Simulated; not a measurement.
A computed series for Hf: response to strain

The parent structure is Hf in the hcp (Mg type) structure (space group P6_3/mmc, No. 194; relaxed with 0.1 eV smearing).

```yaml
crystal:
  lattice:
    - [3.15810, 0.00000, 0.00000]
    - [-1.57905, 2.73500, 0.00000]
    - [0.00000, 0.00000, 5.00450]
  atoms:
    - { symbol: Hf, position: [0.66667, 0.33333, 0.75000] }
    - { symbol: Hf, position: [0.33333, 0.66667, 0.25000] }
```

Cartesian axes are those of the cell as printed.

Strains are applied to the cell and any free atomic positions relax.

All numbers come from DFT with PBEsol, PAW potentials and a 420 eV plane-wave cutoff, without spin-orbit coupling.

Notes on the quantities. pressure: mean of the normal stresses, compression positive.

```json
[
 {"case": "base", "pressure": "0.0 GPa", "volume per atom": "21.61 Å³"},
 {"case": "uniaxial strain ε_xx = −3.00 %", "pressure": "3.6 GPa", "volume per atom": "20.96 Å³"},
 {"case": "uniaxial strain ε_xx = −2.00 %", "pressure": "2.3 GPa", "volume per atom": "21.18 Å³"},
 {"case": "uniaxial strain ε_xx = −1.50 %", "pressure": "1.7 GPa", "volume per atom": "21.29 Å³"},
 {"case": "uniaxial strain ε_xx = −0.50 %", "pressure": "0.6 GPa", "volume per atom": "21.50 Å³"},
 {"case": "uniaxial strain ε_xx = +0.50 %", "pressure": "…", "volume per atom": "21.72 Å³"},
 {"case": "uniaxial strain ε_xx = +1.00 %", "pressure": "…", "volume per atom": "21.83 Å³"},
 {"case": "uniaxial strain ε_xx = +1.50 %", "pressure": "-1.6 GPa", "volume per atom": "21.94 Å³"},
 {"case": "uniaxial strain ε_xx = +2.00 %", "pressure": "…", "volume per atom": "22.05 Å³"},
 {"case": "uniaxial strain ε_xx = +2.50 %", "pressure": "-2.6 GPa", "volume per atom": "22.15 Å³"}
]
```

Problem. What belongs in the blanks?

Solution. 
- uniaxial strain ε_xx = +0.50 %, pressure: -0.5 GPa
- uniaxial strain ε_xx = +1.00 %, pressure: -1.1 GPa
- uniaxial strain ε_xx = +2.00 %, pressure: -2.1 GPa

No phonon test of stability was made. The final runs are not spin-polarised.
